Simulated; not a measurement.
zinc blende BeTe, (111) cell, strained to HgS (held in plane at the lattice of HgS): strain +5.79 and +5.79 % in plane, -2.05 % along the normal after relaxing.

```
CELL_PARAMETERS angstrom
      4.23682     0.00000     0.00000
     -2.11841     3.66919     0.00000
      0.00000     0.00000     9.60893
ATOMIC_POSITIONS crystal
  Be 0.00000 0.00000 0.99754
  Te 0.00000 0.00000 0.25246
  Be 0.33333 0.66667 0.33088
  Te 0.33333 0.66667 0.58579
  Be 0.66667 0.33333 0.66421
  Te 0.66667 0.33333 0.91912
```

Levels used, each named beside its values: PBE (plane waves to 420 eV, PAW); r2SCAN (plane waves to 500 eV, PAW); PBE with spin-orbit coupling (plane waves to 420 eV, PAW); HSE06 (plane waves to 420 eV, PAW); HSE06 with spin-orbit coupling (plane waves to 420 eV, PAW). Geometries and values that name no level are of the first. Values not marked SOC have no spin–orbit coupling. Its k-point mesh 9×9×4, Fermi–Dirac width 0.01 eV. HSE06 ran on meshes of its own (6×6×2); its edges and gaps are taken over the mesh and over extra points off it, mostly where PBE has its edges.

All levels ran on one geometry.

```tsv
level	mesh	gap (eV)	valence edge over the mean potential (eV)	conduction edge (eV)
PBE	9×9×4	1.86	0.55	2.41
r2SCAN	9×9×4	2.18	0.39	2.58
HSE06	6×6×2	?	?	?
PBE+SOC	9×9×4	1.67	0.75	2.42
HSE06+SOC	6×6×2	?	?	?
```

Question: Some entries are withheld; supply them.

Answer: 
- HSE06, gap (eV): 2.53
- HSE06, valence edge over the mean potential (eV): 0.10
- HSE06, conduction edge (eV): 2.63
- HSE06+SOC, gap (eV): 2.31
- HSE06+SOC, valence edge over the mean potential (eV): 0.32
- HSE06+SOC, conduction edge (eV): 2.63
